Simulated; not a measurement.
Here is the system:

```
CuI
1.0
    0.01574     2.96965     2.96965
    2.98539     0.00000     2.98539
    2.96965     2.96965     0.01574
I Cu
1 1
Direct
  0.75123   0.74877   0.75123
  0.99877   0.00123   0.99877
```

No spin polarisation.

Method: PBEsol, no spin-orbit coupling. Γ-centred 10×10×10 mesh, Fermi–Dirac width 0.05 eV.

### Question
What stress (xx, yy, zz, yz, xz, xy; compression positive) does the calculation give?

### Answer
(0.00, 0.00, 0.00, 0.00, -0.26, 0.00) GPa.

### Question
What is the computed valence-band top at Γ (three highest levels, from the VBM)?

### Answer
0.00, -0.01, -0.02 eV.

Spin-orbit coupling is missing from the scalar runs, and it is large for I. Each relaxation kept the symmetry of its starting cell; stability was not tested. No spin polarisation for CuI.
